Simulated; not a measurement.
For BaSi₂ (P-3m1), PBEsol, DFPT electron-phonon coupling, linearised Boltzmann equation run with an electronic-structure code gives a transport coupling λ_tr = 0.402 and a Drude plasma energy ħω_p = 3.35 eV along z (a = (4.03, 0.00, 0.00) Å; b = (-2.02, 3.49, 0.00) Å; c = (0.00, 0.00, 5.21) Å).

### Question
Estimate the resistivity at 300 K from the high-temperature formula ρ = 2π λ_tr k_B T / (ħ ε₀ ω_p²), and say how the full Boltzmann solution compares.

### Answer
The scattering rate is 1/τ = 2π λ_tr k_B T/ħ = 9.92e13 s⁻¹ and ω_p = 5.09e15 s⁻¹, so ρ ≈ 43.3 μΩ·cm. The Boltzmann solution gives 40.0 μΩ·cm, 0.93 times the estimate.

A metal at this level (no band gap). Only scattering by harmonic phonons is included (no impurities, grain boundaries, electron-electron scattering or thermal expansion). Spin-orbit coupling is left out. The run warned that the eigensolver left some states short of its tolerance. Halving the electron mesh (24x24x16) moves the resistivity by up to 9 % at 300 K, the coupling by up to 1 %. Smearing 0.20 eV; phonons on a 4x4x3 q mesh, which this run doesn't test.

Computed structure with no diffraction record at hand here (it may be known, metastable or hypothetical): BaSi2 (P-3m1).
